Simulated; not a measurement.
Adsorption energy and surface dipole of O on the 1x1 (0001) surface of hexagonal WC (cut with top plane W), one in a 2x2 cell, started at the site 'over C at depth 1.4 Å', worked from the runs' numbers; total energies count from the potentials' own zero.

Host crystal: hexagonal WC, a metal or without a clear band gap (PBE).

Method: PBE (plane waves to 420 eV, PAW).

Model: 29-atom slab, 8.4 Å thick at the start under the adsorbate (thin: gaps and levels are the slab's own), 6x6x1 mesh, Fermi-Dirac 0.1 eV, dipole correction, 12 atoms held, the rest relaxed; symmetry of the start imposed; no spin, no spin-orbit, no U, no dispersion correction. At the end it is bonded to 3 W. In PBE it is, or lies within 0.03 eV of, the lowest of the starts that converged.

```tsv
quantity	value
slab with the adsorbate	-169729.149 eV
clean slab, same cell and mesh	-169159.634 eV
reference, ½ O2(g)	-564.968 eV
area of the cell	29.58 Å²
change of the step from the bottom to the top vacuum level	0.145 eV
```

What is the adsorption energy against this reference?

E(slab + adsorbate) − E(slab) − E(reference) = -4.55 eV, so in this state the adsorbate is more stable than in the reference, at a coverage of 3.38 a nm².

What dipole does adsorption add to the slab along the outward normal (Helmholtz relation, ε₀ = 0.005526 e/(V·Å))?

p = −ε₀·A·ΔV = -0.024 e·Å = -0.11 D; its negative end points to the vacuum, which raises the vacuum level.
